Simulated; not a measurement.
Reference: MgO (Fm-3m), r2SCAN, rigid bands (plane waves, PAW, scalar-relativistic); axes and stresses refer to this cell.

```xyz
2
Lattice="0.0000 2.1071 2.1071 2.1071 0.0000 2.1071 2.1071 2.1071 0.0000" Properties=species:S:1:pos:R:3 pbc="T T T"
Mg     0.0000     0.0000     0.0000
O      2.1071     2.1071     2.1071
```

The band gap comes out as 5.61 eV and the electron conductivity mass is 0.37 mₑ. The hole conductivity mass is 2.3 mₑ.

Q: Change: biaxial stress in (001) of -3 GPa (compression positive). What happens to band gap, electron conductivity mass, hole conductivity mass?

A: band gap moves little, to 5.47 eV; electron conductivity mass moves little, to 0.37 mₑ; hole conductivity mass shrinks to 2.2 mₑ.

Q: Change: biaxial stress in (001) of 3 GPa (compression positive). What happens to band gap, electron conductivity mass, hole conductivity mass?

A: band gap moves little, to 5.72 eV; electron conductivity mass moves little, to 0.38 mₑ; hole conductivity mass decreases slightly, to 2.2 mₑ.

Q: Change: biaxial stress in (111) of -3 GPa (compression positive). What happens to band gap, electron conductivity mass, hole conductivity mass?

A: band gap decreases to 5.43 eV; electron conductivity mass moves little, to 0.37 mₑ; hole conductivity mass drops to 1.80 mₑ.

Q: Change: hydrostatic pressure of 18 GPa (compression positive). What happens to band gap, electron conductivity mass, hole conductivity mass?

A: band gap increases to 6.62 eV; electron conductivity mass goes up to 0.40 mₑ; hole conductivity mass drops to 2.1 mₑ.

Q: Change: uniaxial stress along [001] of -15 GPa (compression positive). What happens to band gap, electron conductivity mass, hole conductivity mass?

A: band gap drops to 4.71 eV; electron conductivity mass falls to 0.35 mₑ; hole conductivity mass drops to 1.38 mₑ.

Q: Change: uniaxial stress along [001] of 3 GPa (compression positive). What happens to band gap, electron conductivity mass, hole conductivity mass?

A: band gap moves little, to 5.66 eV; electron conductivity mass moves little, to 0.37 mₑ; hole conductivity mass decreases to 2.2 mₑ.

Masses are for dilute carriers at 300 K, harmonic means over directions unless an axis is named. Spin-orbit coupling is left out unless a row names it. Cells were relaxed with PBEsol, and stresses and pressures are the targets of that relaxation.  The structure type is held under load, also where the real crystal would transform.
